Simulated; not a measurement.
Starting geometry of a relaxation of a model of amorphous Zr20O41Mg, as a machine-learned potential (CHGNet) left it. It is a model cell: composition and starting density were chosen by hand, and all elements were melted together.

```xyz
62
Lattice="9.2613 0.0000 0.0000 0.0000 9.2613 0.0000 0.0000 0.0000 9.2613" Properties=species:S:1:pos:R:3 pbc="T T T"
Zr     1.8321     4.6595     4.7342
Zr     6.7432     0.3760     5.0382
Zr     8.2844     3.4048     3.4492
Zr     6.9015     6.2416     0.6951
Zr     3.0396     7.8863     5.7807
Zr     6.3675     3.1727     8.6687
Zr     0.3116     4.3024     8.2335
Zr     3.9189     7.1107     2.4595
Zr     8.8930     7.5374     3.8008
Zr     2.5822     2.3249     0.3236
Zr     5.2496     9.0289     8.4369
Zr     3.7630     2.0373     6.4883
Zr     1.0896     7.7648     0.7548
Zr     6.3375     5.3203     5.9621
Zr     3.5757     5.8933     8.1287
Zr     6.1782     1.0008     2.0160
Zr     1.8847     0.8599     3.2296
Zr     4.6884     3.6947     3.1766
Zr     8.6738     7.5392     7.1582
Zr     0.3596     1.6727     6.0199
O      4.8464     8.7601     1.2190
O      3.1790     2.3240     2.3283
O      8.0427     1.9829     2.0684
O      7.9609     5.4623     7.1210
O      4.3950     1.8585     8.5211
O      1.9505     1.6879     7.5312
O      1.6317     0.5768     1.1326
O      4.1969     8.1341     4.1520
O      7.0691     8.7989     3.1925
O      3.5170     3.3796     4.9860
O      3.4148     8.1478     7.8034
O      0.9638     2.7185     3.9659
O      5.6011     6.0406     2.1844
O      7.8018     4.5221     0.3820
O      8.6229     7.0946     1.7033
O      6.4763     4.4081     4.1061
O      0.0567     5.3237     3.8085
O      1.7463     7.9167     2.8763
O      3.2352     5.2550     3.2221
O      0.7534     3.0617     0.5732
O      8.2788     2.6528     7.8607
O      0.1225     0.3227     4.1232
O      0.0523     8.8413     8.6622
O      2.9140     6.7153     0.6809
O      0.8690     7.6104     5.6429
O      2.5939     4.1724     8.4695
O      6.7223     1.0833     9.2302
O      4.8508     6.5253     6.3952
O      2.5358     5.8565     6.1981
O      6.7530     7.6469     8.4101
O      2.5266     0.7234     5.2600
O      7.4137     7.3339     5.3024
O      5.1423     0.4404     6.3825
O      5.3755     5.2001     8.7961
O      8.1636     0.2601     6.5213
O      5.5700     3.4961     6.7684
O      7.8168     2.2489     5.0261
O      0.7133     6.3709     8.4569
O      0.7688     3.7395     6.2749
O      5.5061     1.7280     3.8222
O      5.6008     3.0617     1.4555
Mg     8.8225     1.3976     0.1662
```

These are PBE, scalar-relativistic without spin-orbit coupling (plane waves to 420 eV, PAW) values and carry that method's errors. Sampling: the zone centre alone; Fermi-Dirac width 0.02 eV; no spin polarisation. The cell may change its shape at fixed volume.

Neighbours within Zr-Zr 3.41 Å, Zr-O 2.82 Å, Zr-Mg 3.30 Å, O-O 1.58 Å, O-Mg 2.48 Å, Mg-Mg 3.19 Å count as bonded. Two cations that share two anions don't count as bonded, nor two that share one unless they lie closer than Zr-Zr 3.32 Å, Zr-Mg 3.21 Å, Mg-Mg 3.10 Å.

What does the relaxation do?

The energy falls by 9 meV/atom in 14 steps, and the largest force component goes from 0.49 to 0.016 eV/Å. The calculation finished and met its thresholds. Stress components of up to 1.5 GPa stay. Mean coordination at one set of cut-offs (metal atoms count anions alone where O, N, F or Cl are present): Zr 6.25 to 6.30, O 3.20 to 3.20, Mg 6.00 to 5.00.

Which 6 atoms move most, and how (Å, apart from the cell's own change and a common shift)?


```tsv
atom	dx	dy	dz
O28	-0.09	-0.19	0.03
O45	0.07	0.13	0.08
Zr20	0.10	-0.08	-0.07
O48	0.09	0.00	0.11
O41	-0.12	0.06	0.05
O51	0.01	0.06	-0.12
```
